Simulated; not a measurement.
Partial pair distribution functions of a relaxed model of amorphous Si₂₄O₄₉H₂, broadened by 0.06 Å; density 2.10 g/cm³. Level of theory: PBE, scalar-relativistic without spin-orbit coupling (plane waves to 420 eV, PAW).

A CHGNet melt-quench gave the starting glass, which DFT then relaxed. O atoms were pushed apart under 1.9 Å during the dynamics, to hinder bonds among them. The hot cell started wider than the set density and was brought back towards it in steps. It is the lowest in DFT energy of 2 quenches. It is a model cell: composition and starting density were chosen by hand, and all elements were melted together. No dispersion term was used. A short ab initio anneal came between quench and relaxation. Its density started from a set value of 2.10 and ended at 2.10 g/cm³. The simulated quench (nominally 980 K/ps over its main leg) is rapid and tends to freeze in more defects than a deposited or slowly cooled glass has. Values belong to this one cell and scatter from quench to quench. The volume was held where the preparation left it and the shape relaxed, at a PBE pressure of 2.5 GPa. Stress components on the final sampling reach 2.6 GPa.

```tsv
r (Å)	g Si-O	g O-H	g Si-Si	g O-O
0.75	0.00	0.02	0.00	0.00
0.85	0.00	1.88	0.00	0.00
0.95	0.00	12.38	0.00	0.00
1.05	0.00	5.43	0.00	0.00
1.15	0.00	0.16	0.00	0.00
1.25	0.00	0.00	0.00	0.00
1.35	0.00	0.00	0.00	0.00
1.45	0.28	0.06	0.00	0.00
1.55	8.00	1.35	0.00	0.00
1.65	17.02	2.00	0.00	0.00
1.75	2.84	0.19	0.00	0.00
1.85	0.04	0.00	0.00	0.00
1.95	0.00	0.00	0.00	0.00
2.05	0.00	0.00	0.00	0.00
2.15	0.00	0.00	0.01	0.00
2.25	0.00	0.00	0.32	0.02
2.35	0.00	0.00	0.70	0.20
2.45	0.00	0.21	0.14	0.55
2.55	0.00	0.95	0.00	3.04
2.65	0.00	0.27	0.06	6.75
2.75	0.03	0.35	1.19	4.14
2.85	0.17	1.63	4.68	1.37
2.95	0.31	1.59	4.64	0.67
3.05	0.47	1.04	2.61	0.39
3.15	0.75	1.23	1.61	0.47
3.25	0.94	0.88	0.79	0.57
3.35	1.28	1.78	0.06	0.66
3.45	1.42	2.28	0.00	0.65
3.55	1.53	1.63	0.03	0.65
3.65	1.30	0.84	0.27	0.51
3.75	1.09	0.28	0.52	0.46
3.85	1.14	1.45	0.73	0.54
3.95	1.32	1.53	0.41	0.46
4.05	1.43	1.09	0.30	0.61
4.15	1.76	0.89	0.63	0.60
4.25	1.81	0.61	0.73	0.64
4.35	1.11	0.91	1.05	1.08
4.45	0.72	0.67	0.91	1.29
4.55	0.57	0.69	1.05	1.12
4.65	0.62	1.11	0.75	1.09
4.75	0.68	0.80	0.59	1.22
4.85	0.72	1.41	1.09	1.36
4.95	0.67	0.94	1.56	1.42
```

Within 1.90 Å each Si has 4.00 O neighbours on average.
